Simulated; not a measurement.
A working input for NaFeBr₃ (P6_3/mmc, 10 atoms in the cell) (DFT, PBE, plane waves, default PAW files):

Input:
```yaml
crystal:
  lattice:
    - [7.66298700, 0.00000000, 0.00000000]
    - [-3.83149400, 6.63634200, 0.00000000]
    - [0.00000000, 0.00000000, 6.54688600]
  atoms:
    - { symbol: Na, position: [0.33333300, 0.66666700, 0.75000000] }
    - { symbol: Na, position: [0.66666700, 0.33333300, 0.25000000] }
    - { symbol: Fe, position: [0.00000000, 0.00000000, 0.00000000], spin: 4.0 }
    - { symbol: Fe, position: [0.00000000, 0.00000000, 0.50000000], spin: 4.0 }
    - { symbol: Br, position: [0.14620000, 0.29240000, 0.25000000] }
    - { symbol: Br, position: [0.70760000, 0.85380000, 0.25000000] }
    - { symbol: Br, position: [0.14620000, 0.85380000, 0.25000000] }
    - { symbol: Br, position: [0.85380000, 0.70760000, 0.75000000] }
    - { symbol: Br, position: [0.29240000, 0.14620000, 0.75000000] }
    - { symbol: Br, position: [0.85380000, 0.14620000, 0.75000000] }
basis:
  ecutwfc: 420.0
kpoints:
  mp_grid:
    grid: [2, 2, 2]
hamiltonian:
  xc: pbe
  pseudopotentials:
    kind: paw
magnetization:
  spin_polarized: true
scf:
  occupations:
    method: fermi_dirac
    width: 0.1
output:
  forces: true
  eigenvalues: true
  stress: true
```

The run converged in 15 iterations: free energy E − TS (on the zero of these files) -28639.9481 eV; Fermi level (on the code's own zero) 3.63 eV; pressure 1.21 GPa; largest force (vector length) 1.141 eV/Å; size of the cell's spin moment 8.00 μB. Each of these slips is then made, one at a time:

(1)
```diff
-  occupations:
-    method: fermi_dirac
-    width: 0.1
```

(2)
the atoms' Cartesian coordinates (in Å) typed under `position`, which is read as fractional

**Question.** What happens in each case?

**Answer.** 
(1) No occupation method given. The program stopped before any SCF iteration.
```
Error: YAML parse error: `scf.occupations.method` is required: fixed only where the cell keeps a band gap throughout the run, explicit beside scf.occupations.values (under evaluate: without them), else a smearing such as fermi_dirac (scf.occupations.width is optional; its entry in the input reference gives the default)
```

(2) Cartesian coordinates read as fractional. The run converged in 47 iterations without an error; against the sound input the free energy goes up by 52.0 eV/atom, the pressure goes from 1.21 to 306.8 GPa, the largest force goes from 1.141 to 2599 eV/Å and the size of the net moment goes from 0.80 to 0.22 μB/atom.

The starting cell was generated: these elements placed on a structure prototype, without a prior relaxation; it need not be a known phase or ordering of this composition. The magnetic order is the one reached from the typed start; others were not searched systematically. In the base run, forces exceed 1 eV/Å. The program's pressure includes its estimate of the finite-basis (Pulay) stress. Without a gap this mesh is coarse (it stands for a supercell whose shortest vector is 13 Å).

Left out of this page: 3 runs of the series outside the window shown, repeating another row's setting, or not comparable; 1 run of the series stopped by limits of time or memory.
